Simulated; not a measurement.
Defect: interstitial Pd in silicon, neutral cell. The step: Pd moves alone to another site; the atom moves 2.36 Å along (0.25, -0.25, -0.25) of the unit cell; the moving atom starts with neighbours 4 Si at 2.47, 6 Si at 2.75 Å and ends with 4 Si at 2.47, 6 Si at 2.75 Å. DFT values are from the program (plane-wave PAW, 420 eV unless said) in a cell of 64 host sites, spin-restricted, static, with no finite-size correction. The charge state is imposed; whether it is stable for some Fermi level was not computed. Sites that were not tried may lie lower. For the PBE band: the saddle point's order was not checked, and it lies on a symmetry element of the cell, where a band can be held.

```tsv
Level	Forward barrier (eV)	Cost of the band or of the saddle's single point
PBE, a 2×2×2 k-point mesh shifted by half a step, band relaxed	0.19	around 40 core-minutes (rough)
PBE, a 3×3×3 k-point mesh shifted by half a step, same geometries	0.19	around 5 core-minutes (rough)
r2SCAN at 500 eV, a 2×2×2 k-point mesh shifted by half a step, same geometries	…	around 3 core-minutes (rough)
```

Q: Fill in the missing entries.

A: 
- r2SCAN at 500 eV, a 2×2×2 k-point mesh shifted by half a step, same geometries, Forward barrier (eV): 0.11

The program is an electronic-structure code.
